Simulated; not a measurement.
A set of related cells and their work function (top / bottom face where they differ).

Cell A: a slab of Ag (fcc, Fm-3m) cut along (111), 33 atoms, hexagonal cell of 5.87 Å (29.8 Å²), symmetry P3m1 within 0.02 Å, 17.7 Å thick under 16 Å of vacuum, in-plane vectors held at the crystal's; planes from bottom to top: Ag4 × 8 | C; added, foreign or displaced atoms, above the top plane: C bound to 3 Ag at 2.04 Å; spin state with PBE: run without spin, k-point mesh 7×7×1.
```yaml
crystal:
  lattice:
    - [5.86595, 0.00000, 0.00000]
    - [2.93298, 5.08006, 0.00000]
    - [0.00000, 0.00000, 34.13017]
  atoms:
    - { symbol: Ag, position: [0.83343, 0.33328, 0.23638] }
    - { symbol: Ag, position: [0.33328, 0.33328, 0.23638] }
    - { symbol: Ag, position: [0.83333, 0.83333, 0.23640] }
    - { symbol: Ag, position: [0.33328, 0.83343, 0.23638] }
    - { symbol: Ag, position: [0.99999, 0.99999, 0.30619] }
    - { symbol: Ag, position: [0.50003, 0.99999, 0.30619] }
    - { symbol: Ag, position: [0.99999, 0.50003, 0.30619] }
    - { symbol: Ag, position: [0.50000, 0.50000, 0.30612] }
    - { symbol: Ag, position: [0.16667, 0.16667, 0.37541] }
    - { symbol: Ag, position: [0.66651, 0.16698, 0.37548] }
    - { symbol: Ag, position: [0.16698, 0.66651, 0.37548] }
    - { symbol: Ag, position: [0.66651, 0.66651, 0.37548] }
    - { symbol: Ag, position: [0.83364, 0.33318, 0.44529] }
    - { symbol: Ag, position: [0.33318, 0.33318, 0.44529] }
    - { symbol: Ag, position: [0.83333, 0.83333, 0.44502] }
    - { symbol: Ag, position: [0.33318, 0.83364, 0.44529] }
    - { symbol: Ag, position: [0.99964, 0.99964, 0.51500] }
    - { symbol: Ag, position: [0.50072, 0.99964, 0.51500] }
    - { symbol: Ag, position: [0.99964, 0.50072, 0.51500] }
    - { symbol: Ag, position: [0.50000, 0.50000, 0.51486] }
    - { symbol: Ag, position: [0.16667, 0.16667, 0.58442] }
    - { symbol: Ag, position: [0.66658, 0.16684, 0.58493] }
    - { symbol: Ag, position: [0.16684, 0.66658, 0.58493] }
    - { symbol: Ag, position: [0.66658, 0.66658, 0.58493] }
    - { symbol: Ag, position: [0.83389, 0.33306, 0.65438] }
    - { symbol: Ag, position: [0.33306, 0.33306, 0.65438] }
    - { symbol: Ag, position: [0.83333, 0.83333, 0.65480] }
    - { symbol: Ag, position: [0.33306, 0.83389, 0.65438] }
    - { symbol: Ag, position: [0.99389, 0.99389, 0.72487] }
    - { symbol: Ag, position: [0.51222, 0.99389, 0.72487] }
    - { symbol: Ag, position: [0.99389, 0.51222, 0.72487] }
    - { symbol: Ag, position: [0.50000, 0.50000, 0.72467] }
    - { symbol: C, position: [0.16667, 0.16667, 0.75555] }
```

Cell B: a slab of Ag (fcc, Fm-3m) cut along (111), 9 atoms, hexagonal cell of 2.93 Å (7.4 Å²), symmetry P3m1 within 0.02 Å, 18.1 Å thick under 16 Å of vacuum, in-plane vectors held at the crystal's; planes from bottom to top: Ag × 8 | C; added, foreign or displaced atoms, above the top plane: C bound to 3 Ag at 2.15 Å; spin state with PBE: run without spin, k-point mesh 18×18×1.
```xyz
9
Lattice="2.9330 0.0000 0.0000 1.4665 2.5400 0.0000 0.0000 0.0000 34.1302" Properties=species:S:1:pos:R:3 pbc="T T T"
Ag     2.9330     1.6934     8.0319
Ag     0.0000     0.0000    10.4122
Ag     1.4665     0.8467    12.7902
Ag     2.9330     1.6934    15.1810
Ag     0.0000     0.0000    17.5698
Ag     1.4665     0.8467    19.9567
Ag     2.9330     1.6934    22.3578
Ag     0.0000     0.0000    24.7798
C      1.4665     0.8467    26.1041
```

Computed with an electronic-structure code (plane waves, PAW), the program's default PAW set, cutoff 500 eV. The structures are at rest with PBE, within the held lattices; other levels are single points on them. Neutral cells; Fermi-Dirac smearing of at most 0.10 eV in the solids, energies taken to zero width. The lattices are those relaxed with PBE, so at other levels the solids can be strained. Larger cells are relaxed from a start prepared with the learned potential CHGNet, on a coarser mesh till forces fall under 0.03 eV/Å, which some starts already meet. No structure search was made; lower ones may exist. No correction for cell size. The runs are scalar-relativistic, without spin-orbit coupling. A dispersion term ran beside these levels; it doesn't touch the electrons. Vacuum level less Fermi level; the slabs are metallic.

Q: Predict the work function (top / bottom face where they differ) (eV) of each cell with r2SCAN.

A: 
```csv
cell,r2SCAN
A,5.41 / 4.35
B,6.76 / 4.35
```

With r2SCAN the top face's value of B exceeds that of A by 1.35 eV.

The program is a quantum-chemistry and plane-wave code.
